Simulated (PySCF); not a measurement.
PySCF 2.14.0, DF-MP2 (frozen core)/def2-svp, df: Si(OH)(OMe)(SiMe3)2 (CO[Si](O)([Si](C)(C)C)[Si](C)(C)C), 34 atoms. The geometry is a generated start, not checked to be a minimum at this level.

| Item | Value |
|---|---|
| task | df-mp2 |
| basis | def2-svp |
| two-electron scheme | density fitting |
| frozen core | true |
| mf.init_guess | minao (default) |
| mf.DIIS | CDIIS (default) |
| mf.diis_space | 8 (default) |
| mf.conv_tol | 1e-09 (default) |
| basis functions (reference run) | 290 |

On 4 threads, 1 BLAS thread. Build: conda-forge: OpenMP (GNU), OpenBLAS with its own threads, libcint, Libxc. One run each, on a shared machine, so no times are given.

Values of mol.max_memory tried: 8000 MB, 4000 MB, 2000 MB, 1000 MB, 500 MB, 300 MB, 200 MB.

Question: How low can the memory setting go, and what changes on the way?

Answer: It runs down to 200 MB, the lowest tried, with the same result. At 8000 MB: fitted integrals in memory. From 500 MB down: fitted integrals in a file.

```json
[
 {"mol.max_memory": "8000 MB", "path": "fitted integrals in memory", "peak memory": "1.1 GiB"},
 {"mol.max_memory": "4000 MB", "path": "fitted integrals in memory", "peak memory": "1.1 GiB"},
 {"mol.max_memory": "2000 MB", "path": "fitted integrals in memory", "peak memory": "1.0 GiB"},
 {"mol.max_memory": "1000 MB", "path": "fitted integrals in memory", "peak memory": "0.73 GiB"},
 {"mol.max_memory": "500 MB", "path": "fitted integrals in a file", "peak memory": "0.39 GiB"},
 {"mol.max_memory": "300 MB", "path": "fitted integrals in a file", "peak memory": "0.26 GiB"},
 {"mol.max_memory": "200 MB", "path": "fitted integrals in a file", "peak memory": "0.20 GiB"}
]
```

Peak memory is the kernel's count for the largest process, libraries included and scratch files not. The peak passes the setting at 200 MB: it is no hard cap.
